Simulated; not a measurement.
# How far PBE and r2SCAN part for CdSe, Se → Br

Start from CdSe in the zinc blende structure (space group F-43m, No. 216; a = 6.1963 Å).

(Cell as relaxed with PBE.)

Levels (PAW): PBE (420 eV, no SOC); r2SCAN (500 eV, no spin-orbit coupling).

Each level relaxes its own structure.

| base | PBE | r2SCAN |
|---|---|---|
| volume per atom | 29.74 Å³ | 28.84 Å³ |
| lattice parameter a | 6.196 Å | 6.133 Å |
| band gap | 0.49 eV | 1.04 eV |

Perturbation: every Se is replaced by Br; the structure is relaxed again.

| quantity | PBE | r2SCAN |
|---|---|---|
| volume per atom | 40.46 Å³ | … |
| band gap | zero | … |

### Question
Given the PBE results, estimate those of r2SCAN.

### Answer

- volume per atom, r2SCAN: 38.71 Å³
- band gap, r2SCAN: zero

PBE's volume per atom lies 1.744 Å³ above r2SCAN's (4.5 %); the two agree on the band gap. Neither level is exact; r2SCAN is the comparison here, not a measurement.

Whether these cells are dynamically stable was not tested. As relaxed here, CdBr is a hypothetical phase, not in the database extracts checked. The final runs are not spin-polarised. An odd electron count without spin: CdBr.
